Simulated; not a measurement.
Consider the following.

```xyz
4
Lattice="3.0132 0.0000 0.0000 -1.5066 2.6095 0.0000 0.0000 0.0000 4.7690" Properties=species:S:1:pos:R:3 pbc="T T T"
Al     0.0000     1.7397    -0.0247
Al     1.5066     0.8698     2.3598
N      0.0000     1.7397     1.8131
N      1.5066     0.8698     4.1976
```

Computed with r2SCAN with spin-orbit coupling, rigid bands (plane waves, PAW). Condition of this run: hydrostatic pressure of 27 GPa (compression positive) (the target of the relaxation). Geometry: cell and atoms relaxed with PBEsol, then loaded as said.

What conductivity effective mass do dilute holes have at 300 K?

3.5 (x), 3.5 (y), 0.37 (z) mₑ.

Predict the electron conductivity mass (n e² τ/σ) at 300 K, by direction if it differs.

0.58 (x), 0.58 (y), 0.38 (z) mₑ.

And the band gap?

5.75 eV at this level; semilocal functionals usually fall short of the measured gap.

Rigid bands, one relaxation time for all states, no polarons. Geometry: cell and atoms relaxed with PBEsol.
